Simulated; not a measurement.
Start from Te (space group P3_121, No. 152; a = 4.624 Å, c = 5.904 Å; made of chains). Axes: x lies along a and z along c of the hexagonal cell.

The values are results of r2SCAN (plane waves to 500 eV, PAW, no spin-orbit coupling), earlier PAW set, not measurements.

Strains are applied to the cell and any free atomic positions relax; under biaxial strain the out-of-plane vector relaxes too.

One change was made to it. Results:

The electron mass (principal values) goes from 0.088, 0.11, 0.11 mₑ (at H) to 0.096, 0.13, 0.13 mₑ (at H); the band gap falls by 0.04 eV (0.54 eV → 0.50 eV).

Which change produced these results?
A. isotropic strain +2.50 %
B. uniaxial strain ε_xx = −5.39 %
C. biaxial strain +1.64 %, plane normal [001], relaxed out of plane
D. tensor shear ε_yz = +1.05 %

A, isotropic strain +2.50 %. For comparison, the electron mass in the other runs: biaxial strain +1.64 %, plane normal [001], relaxed out of plane gives 0.099, 0.14, 0.14 mₑ (at H); uniaxial strain ε_xx = −5.39 % gives 0.10, 0.15, 0.16 mₑ (off the base's special points); tensor shear ε_yz = +1.05 % gives 0.088, 0.11, 0.12 mₑ (off the base's special points).

Spin-orbit coupling, missing from the scalar runs, can matter with Te. Masses are band curvatures over ±0.01 Å⁻¹ around the edge. No phonon test of stability was made. No dispersion term is included, though the crystal is made of layers, chains or molecules, so its spacings can come out too wide. k-point labels follow each cell's own Brillouin zone.

The program is a code for electronic structure.
